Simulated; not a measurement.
Consider BeS in the zinc blende structure (space group F-43m, No. 216; a = 4.838 Å).

The other end (x = 1) is CaS in the zinc blende structure (space group F-43m, No. 216; a hypothetical phase, not in the database extracts checked): 30.20 Å³/atom, gap 3.59 eV; this end may not be an ambient phase.

Method: PBEsol (PAW, no SOC).

Before the change:

| Property | Value |
|---|---|
| Band gap | 2.91 eV |

Modification: Ca replaces 25.0 % of the Be, ordered in a cell of 8 atoms (starting symmetry P-4m2) and fully relaxed.

Starting cell:

```xyz
8
Lattice="0.0000 -2.6288 -2.6288 0.0000 -2.6288 2.6288 -10.5152 0.0000 0.0000" Properties=species:S:1:pos:R:3 pbc="T T T"
S     -6.5720    -3.9432     1.3144
S     -3.9432    -1.3144     1.3144
S     -1.3144    -3.9432     1.3144
S     -9.2008    -1.3144     1.3144
Be     0.0000     0.0000     0.0000
Be    -7.8864    -2.6288     0.0000
Ca    -5.2576    -2.6288     2.6288
Be    -2.6288    -2.6288     0.0000
```

Problem. Predict the new band gap, deviation of the volume from the linear and mixing energy.

Solution. The band gap decreases by 0.744 eV, from 2.91 eV to 2.16 eV; the deviation of the volume from the linear (Vegard-type) interpolation is -4.9 %; the mixing energy amounts to +133 meV/atom (against an end that may be hypothetical).

Each cell is one ordered arrangement of few atoms, which overstates ordering effects compared with a random alloy. Stability against distortions was not tested.
